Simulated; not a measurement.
System: antifluorite Na₂O. Method: HSE06 (PAW).

Run with plane-wave cutoff 460 eV, 8×8×8 k mesh, Fermi–Dirac smearing 0.01 eV, scalar-relativistic PAW data made under PBE.

The direct gap at Γ against volume; x = 100 ln(V/13.875 Å³). One gap is withheld.

| V (Å³/atom) | x | gap (eV) |
|---|---|---|
| 13.181 | -5.13 | ? |
| 13.528 | -2.53 | 3.614 |
| 13.875 | 0.00 | 3.494 |
| 14.271 | 2.81 | 3.364 |
| 14.569 | 4.88 | 3.271 |

Problem. Fit a straight line to the rows shown, give the volume deformation potential and predict the withheld gap.

Solution. Means of the 4 rows: x̄ = 1.290, ȳ = 3.4358 eV. Σ(x − x̄)(y − ȳ) = -1.4566 and Σ(x − x̄)² = 31.455, so the slope is -0.0463 eV per unit of x, and dE_g/d ln V = -4.6 eV. At x = -5.13: 3.4358 + (-0.0463) × (-5.13 − (1.290)) = 3.733 eV. The run gives 3.740 eV, 0.007 eV above the line, as the curve bends the same way over all rows.
